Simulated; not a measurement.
**PBE against r2SCAN: TlI**

Consider TlI in the CsCl type structure (space group Pm-3m, No. 221; a = 4.2861 Å; a model cell).

(Cell as relaxed with PBE.)

Levels (PAW): PBE (420 eV, scalar-relativistic without spin-orbit coupling); r2SCAN (500 eV, scalar-relativistic without spin-orbit coupling).

Each level relaxes its own structure.

```tsv
quantity	PBE	r2SCAN
volume per atom	39.37 Å³	___
lattice parameter a	4.286 Å	___
band gap	1.82 eV	___
gap character	indirect, Γ–R (35 % along) → R	___
electron mass (degenerate bands, along [100])	0.31, 0.32, 0.32 mₑ	___
```

Question: Predict the r2SCAN column.

Answer: 
- volume per atom, r2SCAN: 38.25 Å³
- lattice parameter a, r2SCAN: 4.245 Å
- band gap, r2SCAN: 2.08 eV
- gap character, r2SCAN: indirect, Γ–R (35 % along) → R
- electron mass (degenerate bands, along [100]), r2SCAN: 0.29, 0.31, 0.31 mₑ

PBE's volume per atom lies 1.12 Å³ above r2SCAN's (2.9 %); PBE's lattice parameter a lies 0.041 Å above r2SCAN's (1.0 %); PBE's band gap lies 0.254 eV below r2SCAN's; the two agree on the gap character. Neither level is exact; r2SCAN is the comparison here, not a measurement.

With I and Tl present, leaving out spin-orbit coupling can change the band edges. Masses are band curvatures over ±0.01 Å⁻¹ around the edge. Stability against distortions was not tested.
